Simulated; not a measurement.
# A computed series for hypothetical Ia-3 C: carrier doping

Take C (space group Ia-3, No. 206; a = 4.449 Å; a hypothetical phase, not in the database extracts checked) as the base.

Carriers are added at fixed cell with a uniform background, and the atoms are relaxed anew at each density, so the bands shift as well as fill; the Fermi–Dirac width is that of 300 K.

Calculations: PBEsol (PAW, spin-orbit coupling left out).

Notes on the quantities. Fermi level from band edge: Fermi level relative to the doped band's edge (positive inside the band; to 0.05 eV).

| electron density (10^21 cm⁻³) | Fermi level from band edge (eV) |
|---|---|
| 2 | 0.80 |
| 5 | ? |
| 7 | 1.15 |
| 20 | 1.80 |

Q: Fit E_F = C n^s, fitted as a line in log–log form (a parabolic band gives s = 2/3) to the rows shown and predict the withheld row.

A: Least squares on the printed values gives C = 0.61 eV, s = 0.35 (largest residual 0.06 eV); this predicts 1.08 eV, and the run gives 1.05 eV, in agreement.

Charged cell with a jellium background: band edges are those of the host's band count, energies are not comparable with the neutral cell, and many-body gap narrowing is missing. Whether these cells are dynamically stable was not tested.
